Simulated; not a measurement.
Subject: the energy of configuration A over configuration B. The value is E(A) − E(B).

Cell A: a cell of 216 sites of NaCl (rock salt, Fm-3m) with composition Na76Cl76, with 64 sites empty, 0 held by another element and 0 atoms off the sites; spin state with PBE: run without spin, k-point mesh 1×1×1.
```
CELL_PARAMETERS angstrom
     17.08725     0.00000     0.00000
      0.00000    17.08725     0.00000
      0.00000     0.00000    17.08725
ATOMIC_POSITIONS crystal
  Na 0.99951 0.99951 0.00092
  Cl 0.16554 0.00030 0.99810
  Na 0.00001 0.17084 0.15978
  Cl 0.16730 0.16730 0.16897
  Na 0.17084 0.00001 0.15978
  Cl 0.00538 0.00538 0.17882
  Na 0.16710 0.16710 0.00122
  Cl 0.00030 0.16554 0.99810
  Na 0.98905 0.98905 0.33812
  Cl 0.00206 0.00206 0.49450
  Na 0.00628 0.00628 0.65583
  Cl 0.17092 0.99970 0.66726
  Na 0.00037 0.16629 0.83134
  Cl 0.16688 0.16688 0.83428
  Na 0.16629 0.00037 0.83134
  Cl 0.99878 0.99878 0.82880
  Na 0.16692 0.16692 0.67037
  Cl 0.99970 0.17092 0.66726
  Na 0.00000 0.33363 0.00094
  Cl 0.16672 0.33329 0.99896
  Na 0.00075 0.49912 0.16169
  Cl 0.16746 0.49965 0.16882
  Na 0.16758 0.33383 0.16214
  Cl 0.00069 0.33430 0.16829
  Na 0.16676 0.50008 0.00175
  Cl 0.99994 0.49986 0.99845
  Na 0.00075 0.33421 0.67165
  Cl 0.16746 0.33368 0.66452
  Na 0.00000 0.49971 0.83239
  Cl 0.16672 0.50004 0.83437
  Na 0.16676 0.33326 0.83158
  Cl 0.99994 0.33347 0.83489
  Na 0.16758 0.49951 0.67120
  Cl 0.00069 0.49904 0.66505
  Na 0.00037 0.66705 0.00199
  Cl 0.16688 0.66645 0.99906
  Na 0.00628 0.82705 0.17751
  Cl 0.17092 0.83363 0.16607
  Na 0.16692 0.66641 0.16297
  Cl 0.99970 0.66241 0.16607
  Na 0.16629 0.83297 0.00199
  Cl 0.99878 0.83456 0.00453
  Na 0.98905 0.84428 0.49522
  Cl 0.00206 0.83128 0.33884
  Na 0.00001 0.66250 0.67355
  Cl 0.16730 0.66603 0.66437
  Na 0.99951 0.83382 0.83241
  Cl 0.16554 0.83303 0.83523
  Na 0.16710 0.66624 0.83211
  Cl 0.00030 0.66779 0.83523
  Na 0.17084 0.83333 0.67355
  Cl 0.00538 0.82795 0.65452
  Na 0.33363 0.00000 0.00094
  Cl 0.49986 0.99994 0.99845
  Na 0.33383 0.16758 0.16214
  Cl 0.49965 0.16746 0.16882
  Na 0.49912 0.00075 0.16169
  Cl 0.33430 0.00069 0.16829
  Na 0.50008 0.16676 0.00175
  Cl 0.33329 0.16672 0.99896
  Na 0.33421 0.00075 0.67165
  Cl 0.49904 0.00069 0.66505
  Na 0.33326 0.16676 0.83158
  Cl 0.50004 0.16672 0.83437
  Na 0.49971 0.00000 0.83239
  Cl 0.33347 0.99994 0.83489
  Na 0.49951 0.16758 0.67120
  Cl 0.33368 0.16746 0.66452
  Na 0.33344 0.33344 0.00149
  Cl 0.49993 0.33340 0.99892
  Na 0.33341 0.49992 0.16221
  Cl 0.49978 0.49978 0.16883
  Na 0.49992 0.33341 0.16221
  Cl 0.33355 0.33355 0.16883
  Na 0.49989 0.49989 0.00149
  Cl 0.33340 0.49993 0.99892
  Na 0.33341 0.33341 0.67112
  Cl 0.49978 0.33355 0.66450
  Na 0.33344 0.49989 0.83184
  Cl 0.49993 0.49993 0.83442
  Na 0.49989 0.33344 0.83184
  Cl 0.33340 0.33340 0.83442
  Na 0.49992 0.49992 0.67112
  Cl 0.33355 0.49978 0.66450
  Na 0.33326 0.66658 0.00175
  Cl 0.50004 0.66661 0.99896
  Na 0.33421 0.83258 0.16169
  Cl 0.49904 0.83265 0.16829
  Na 0.49951 0.66575 0.16214
  Cl 0.33368 0.66588 0.16882
  Na 0.49971 0.83333 0.00094
  Cl 0.33347 0.83339 0.99845
  Na 0.33383 0.66575 0.67120
  Cl 0.49965 0.66588 0.66452
  Na 0.33363 0.83333 0.83239
  Cl 0.49986 0.83339 0.83489
  Na 0.50008 0.66658 0.83158
  Cl 0.33329 0.66661 0.83437
  Na 0.49912 0.83258 0.67165
  Cl 0.33430 0.83265 0.66505
  Na 0.66705 0.00037 0.00199
  Cl 0.83456 0.99878 0.00453
  Na 0.66641 0.16692 0.16297
  Cl 0.83363 0.17092 0.16607
  Na 0.82705 0.00628 0.17751
  Cl 0.66241 0.99970 0.16607
  Na 0.83297 0.16629 0.00199
  Cl 0.66645 0.16688 0.99906
  Cl 0.83128 0.00206 0.33884
  Na 0.84428 0.98905 0.49522
  Na 0.66250 0.00001 0.67355
  Cl 0.82795 0.00538 0.65452
  Na 0.66624 0.16710 0.83211
  Cl 0.83303 0.16554 0.83523
  Na 0.83382 0.99951 0.83241
  Cl 0.66779 0.00030 0.83523
  Na 0.83333 0.17084 0.67355
  Cl 0.66603 0.16730 0.66437
  Na 0.66658 0.33326 0.00175
  Cl 0.83339 0.33347 0.99845
  Na 0.66575 0.49951 0.16214
  Cl 0.83265 0.49904 0.16829
  Na 0.83258 0.33421 0.16169
  Cl 0.66588 0.33368 0.16882
  Na 0.83333 0.49971 0.00094
  Cl 0.66661 0.50004 0.99896
  Na 0.66575 0.33383 0.67120
  Cl 0.83265 0.33430 0.66505
  Na 0.66658 0.50008 0.83158
  Cl 0.83339 0.49986 0.83489
  Na 0.83333 0.33363 0.83239
  Cl 0.66661 0.33329 0.83437
  Na 0.83258 0.49912 0.67165
  Cl 0.66588 0.49965 0.66452
  Na 0.66624 0.66624 0.00122
  Cl 0.83303 0.66779 0.99810
  Na 0.66250 0.83333 0.15978
  Cl 0.82795 0.82795 0.17882
  Na 0.83333 0.66250 0.15978
  Cl 0.66603 0.66603 0.16897
  Na 0.83382 0.83382 0.00092
  Cl 0.66779 0.83303 0.99810
  Cl 0.83128 0.83128 0.49450
  Na 0.84428 0.84428 0.33812
  Na 0.66641 0.66641 0.67037
  Cl 0.83363 0.66241 0.66726
  Na 0.66705 0.83297 0.83134
  Cl 0.83456 0.83456 0.82880
  Na 0.83297 0.66705 0.83134
  Cl 0.66645 0.66645 0.83428
  Na 0.82705 0.82705 0.65583
  Cl 0.66241 0.83363 0.66726
```

Cell B: a cell of 216 sites of NaCl (rock salt, Fm-3m) with composition Na76Cl76, with 64 sites empty, 0 held by another element and 0 atoms off the sites; spin state with PBE: run without spin, k-point mesh 1×1×1.
```yaml
crystal:
  lattice:
    - [17.08725, 0.00000, 0.00000]
    - [0.00000, 17.08725, 0.00000]
    - [0.00000, 0.00000, 17.08725]
  atoms:
    - { symbol: Na, position: [0.00079, 0.00079, 0.00079] }
    - { symbol: Cl, position: [0.16784, 0.00343, 0.00343] }
    - { symbol: Na, position: [0.98977, 0.17096, 0.17096] }
    - { symbol: Na, position: [0.17096, 0.98977, 0.17096] }
    - { symbol: Cl, position: [0.00343, 0.00343, 0.16784] }
    - { symbol: Na, position: [0.17096, 0.17096, 0.98977] }
    - { symbol: Cl, position: [0.00343, 0.16784, 0.00343] }
    - { symbol: Na, position: [0.00371, 0.00371, 0.33388] }
    - { symbol: Cl, position: [0.17051, 0.00292, 0.33454] }
    - { symbol: Na, position: [0.99198, 0.17059, 0.49885] }
    - { symbol: Na, position: [0.17059, 0.99198, 0.49885] }
    - { symbol: Cl, position: [0.00269, 0.00269, 0.49944] }
    - { symbol: Cl, position: [0.00292, 0.17051, 0.33454] }
    - { symbol: Na, position: [0.00433, 0.00433, 0.66535] }
    - { symbol: Cl, position: [0.17077, 0.00175, 0.66257] }
    - { symbol: Na, position: [0.00433, 0.16798, 0.82901] }
    - { symbol: Cl, position: [0.17077, 0.17077, 0.83159] }
    - { symbol: Na, position: [0.16798, 0.00433, 0.82901] }
    - { symbol: Cl, position: [0.00064, 0.00064, 0.83269] }
    - { symbol: Cl, position: [0.00175, 0.17077, 0.66257] }
    - { symbol: Na, position: [0.00371, 0.33388, 0.00371] }
    - { symbol: Cl, position: [0.17051, 0.33454, 0.00292] }
    - { symbol: Na, position: [0.99198, 0.49885, 0.17059] }
    - { symbol: Cl, position: [0.00292, 0.33454, 0.17051] }
    - { symbol: Na, position: [0.17059, 0.49885, 0.99198] }
    - { symbol: Cl, position: [0.00269, 0.49944, 0.00269] }
    - { symbol: Na, position: [0.99418, 0.33452, 0.33452] }
    - { symbol: Na, position: [0.99418, 0.49881, 0.49881] }
    - { symbol: Cl, position: [0.00388, 0.33451, 0.49883] }
    - { symbol: Cl, position: [0.00388, 0.49883, 0.33451] }
    - { symbol: Na, position: [0.99198, 0.33449, 0.66275] }
    - { symbol: Na, position: [0.00371, 0.49945, 0.82962] }
    - { symbol: Cl, position: [0.17051, 0.49880, 0.83041] }
    - { symbol: Na, position: [0.17059, 0.33449, 0.84135] }
    - { symbol: Cl, position: [0.00269, 0.33389, 0.83065] }
    - { symbol: Cl, position: [0.00292, 0.49880, 0.66282] }
    - { symbol: Na, position: [0.00433, 0.66535, 0.00433] }
    - { symbol: Cl, position: [0.17077, 0.66257, 0.00175] }
    - { symbol: Na, position: [0.00433, 0.82901, 0.16798] }
    - { symbol: Cl, position: [0.17077, 0.83159, 0.17077] }
    - { symbol: Cl, position: [0.00175, 0.66257, 0.17077] }
    - { symbol: Na, position: [0.16798, 0.82901, 0.00433] }
    - { symbol: Cl, position: [0.00064, 0.83269, 0.00064] }
    - { symbol: Na, position: [0.99198, 0.66275, 0.33449] }
    - { symbol: Na, position: [0.00371, 0.82962, 0.49945] }
    - { symbol: Cl, position: [0.17051, 0.83041, 0.49880] }
    - { symbol: Cl, position: [0.00292, 0.66282, 0.49880] }
    - { symbol: Na, position: [0.17059, 0.84135, 0.33449] }
    - { symbol: Cl, position: [0.00269, 0.83065, 0.33389] }
    - { symbol: Na, position: [0.98977, 0.66238, 0.66238] }
    - { symbol: Na, position: [0.00079, 0.83254, 0.83254] }
    - { symbol: Cl, position: [0.16784, 0.82990, 0.82990] }
    - { symbol: Na, position: [0.17096, 0.66238, 0.84356] }
    - { symbol: Cl, position: [0.00343, 0.66550, 0.82990] }
    - { symbol: Na, position: [0.17096, 0.84356, 0.66238] }
    - { symbol: Cl, position: [0.00343, 0.82990, 0.66550] }
    - { symbol: Na, position: [0.33388, 0.00371, 0.00371] }
    - { symbol: Cl, position: [0.49944, 0.00269, 0.00269] }
    - { symbol: Na, position: [0.49885, 0.99198, 0.17059] }
    - { symbol: Cl, position: [0.33454, 0.00292, 0.17051] }
    - { symbol: Na, position: [0.49885, 0.17059, 0.99198] }
    - { symbol: Cl, position: [0.33454, 0.17051, 0.00292] }
    - { symbol: Na, position: [0.33452, 0.99418, 0.33452] }
    - { symbol: Cl, position: [0.49883, 0.00388, 0.33451] }
    - { symbol: Na, position: [0.49881, 0.99418, 0.49881] }
    - { symbol: Cl, position: [0.33451, 0.00388, 0.49883] }
    - { symbol: Na, position: [0.33449, 0.99198, 0.66275] }
    - { symbol: Cl, position: [0.49880, 0.00292, 0.66282] }
    - { symbol: Na, position: [0.33449, 0.17059, 0.84135] }
    - { symbol: Cl, position: [0.49880, 0.17051, 0.83041] }
    - { symbol: Na, position: [0.49945, 0.00371, 0.82962] }
    - { symbol: Cl, position: [0.33389, 0.00269, 0.83065] }
    - { symbol: Na, position: [0.33452, 0.33452, 0.99418] }
    - { symbol: Cl, position: [0.49883, 0.33451, 0.00388] }
    - { symbol: Na, position: [0.49881, 0.49881, 0.99418] }
    - { symbol: Cl, position: [0.33451, 0.49883, 0.00388] }
    - { symbol: Na, position: [0.33452, 0.49881, 0.83915] }
    - { symbol: Cl, position: [0.49883, 0.49883, 0.82945] }
    - { symbol: Na, position: [0.49881, 0.33452, 0.83915] }
    - { symbol: Cl, position: [0.33451, 0.33451, 0.82945] }
    - { symbol: Na, position: [0.33449, 0.66275, 0.99198] }
    - { symbol: Cl, position: [0.49880, 0.66282, 0.00292] }
    - { symbol: Na, position: [0.33449, 0.84135, 0.17059] }
    - { symbol: Cl, position: [0.49880, 0.83041, 0.17051] }
    - { symbol: Na, position: [0.49945, 0.82962, 0.00371] }
    - { symbol: Cl, position: [0.33389, 0.83065, 0.00269] }
    - { symbol: Na, position: [0.33452, 0.83915, 0.49881] }
    - { symbol: Cl, position: [0.49883, 0.82945, 0.49883] }
    - { symbol: Na, position: [0.49881, 0.83915, 0.33452] }
    - { symbol: Cl, position: [0.33451, 0.82945, 0.33451] }
    - { symbol: Na, position: [0.33388, 0.82962, 0.82962] }
    - { symbol: Cl, position: [0.49944, 0.83065, 0.83065] }
    - { symbol: Na, position: [0.49885, 0.66275, 0.84135] }
    - { symbol: Cl, position: [0.33454, 0.66282, 0.83041] }
    - { symbol: Na, position: [0.49885, 0.84135, 0.66275] }
    - { symbol: Cl, position: [0.33454, 0.83041, 0.66282] }
    - { symbol: Na, position: [0.66535, 0.00433, 0.00433] }
    - { symbol: Cl, position: [0.83269, 0.00064, 0.00064] }
    - { symbol: Cl, position: [0.83159, 0.17077, 0.17077] }
    - { symbol: Na, position: [0.82901, 0.00433, 0.16798] }
    - { symbol: Cl, position: [0.66257, 0.00175, 0.17077] }
    - { symbol: Na, position: [0.82901, 0.16798, 0.00433] }
    - { symbol: Cl, position: [0.66257, 0.17077, 0.00175] }
    - { symbol: Na, position: [0.66275, 0.99198, 0.33449] }
    - { symbol: Cl, position: [0.83065, 0.00269, 0.33389] }
    - { symbol: Cl, position: [0.83041, 0.17051, 0.49880] }
    - { symbol: Na, position: [0.82962, 0.00371, 0.49945] }
    - { symbol: Cl, position: [0.66282, 0.00292, 0.49880] }
    - { symbol: Na, position: [0.84135, 0.17059, 0.33449] }
    - { symbol: Na, position: [0.66238, 0.98977, 0.66238] }
    - { symbol: Cl, position: [0.82990, 0.00343, 0.66550] }
    - { symbol: Na, position: [0.66238, 0.17096, 0.84356] }
    - { symbol: Cl, position: [0.82990, 0.16784, 0.82990] }
    - { symbol: Na, position: [0.83254, 0.00079, 0.83254] }
    - { symbol: Cl, position: [0.66550, 0.00343, 0.82990] }
    - { symbol: Na, position: [0.84356, 0.17096, 0.66238] }
    - { symbol: Na, position: [0.66275, 0.33449, 0.99198] }
    - { symbol: Cl, position: [0.83065, 0.33389, 0.00269] }
    - { symbol: Cl, position: [0.83041, 0.49880, 0.17051] }
    - { symbol: Na, position: [0.84135, 0.33449, 0.17059] }
    - { symbol: Na, position: [0.82962, 0.49945, 0.00371] }
    - { symbol: Cl, position: [0.66282, 0.49880, 0.00292] }
    - { symbol: Cl, position: [0.82945, 0.33451, 0.33451] }
    - { symbol: Cl, position: [0.82945, 0.49883, 0.49883] }
    - { symbol: Na, position: [0.83915, 0.33452, 0.49881] }
    - { symbol: Na, position: [0.83915, 0.49881, 0.33452] }
    - { symbol: Cl, position: [0.83041, 0.33454, 0.66282] }
    - { symbol: Na, position: [0.66275, 0.49885, 0.84135] }
    - { symbol: Cl, position: [0.83065, 0.49944, 0.83065] }
    - { symbol: Na, position: [0.82962, 0.33388, 0.82962] }
    - { symbol: Cl, position: [0.66282, 0.33454, 0.83041] }
    - { symbol: Na, position: [0.84135, 0.49885, 0.66275] }
    - { symbol: Na, position: [0.66238, 0.66238, 0.98977] }
    - { symbol: Cl, position: [0.82990, 0.66550, 0.00343] }
    - { symbol: Na, position: [0.66238, 0.84356, 0.17096] }
    - { symbol: Cl, position: [0.82990, 0.82990, 0.16784] }
    - { symbol: Na, position: [0.84356, 0.66238, 0.17096] }
    - { symbol: Na, position: [0.83254, 0.83254, 0.00079] }
    - { symbol: Cl, position: [0.66550, 0.82990, 0.00343] }
    - { symbol: Cl, position: [0.83041, 0.66282, 0.33454] }
    - { symbol: Na, position: [0.66275, 0.84135, 0.49885] }
    - { symbol: Cl, position: [0.83065, 0.83065, 0.49944] }
    - { symbol: Na, position: [0.84135, 0.66275, 0.49885] }
    - { symbol: Na, position: [0.82962, 0.82962, 0.33388] }
    - { symbol: Cl, position: [0.66282, 0.83041, 0.33454] }
    - { symbol: Cl, position: [0.83159, 0.66257, 0.66257] }
    - { symbol: Na, position: [0.66535, 0.82901, 0.82901] }
    - { symbol: Cl, position: [0.83269, 0.83269, 0.83269] }
    - { symbol: Na, position: [0.82901, 0.66535, 0.82901] }
    - { symbol: Cl, position: [0.66257, 0.66257, 0.83159] }
    - { symbol: Na, position: [0.82901, 0.82901, 0.66535] }
    - { symbol: Cl, position: [0.66257, 0.83159, 0.66257] }
```

Plane-wave PAW calculations with the program, its default PAW set, cutoff 420 eV, 500 eV for r2SCAN. The structures are at rest with PBE, within the held lattices; other levels are single points on them. Neutral cells; Fermi-Dirac smearing of at most 0.05 eV in the solids, energies taken to zero width. The lattices are those relaxed with PBE, so at other levels the solids can be strained, which adds to the spread. Larger cells are relaxed from a start prepared with the learned potential CHGNet till forces fall under 0.03 eV/Å, which some starts already meet. A dispersion term (D3(BJ), or D4 for r2SCAN) was computed beside these levels and is taken off wherever the name lacks it. The PAW files were made for PBE and serve at the other functionals too. Space groups of crystals are read within 0.01 Å. Nuclei at rest; no vibrational terms. Cells are local rest points, mostly with their start's symmetry. No correction for cell size. Cell A has symmetry P-42m within 0.02 Å and got no random move, so less symmetric positions, which may lie lower, weren't tried. Cell B has symmetry P-43m within 0.02 Å and got no random move, so less symmetric positions, which may lie lower, weren't tried.

Problem. What value does HSE06 give?

Solution. -1.45 eV for A less B, so A lies lower.

Problem. What do the other levels give, and how wide is the spread?

Solution. 
```
Method  value (eV)  less HSE06
------  ----------  ----------
PBE          -1.31        0.14
r2SCAN       -1.78       -0.33
```

The levels shown span 0.47 eV, from r2SCAN (-1.78) to PBE (-1.31).
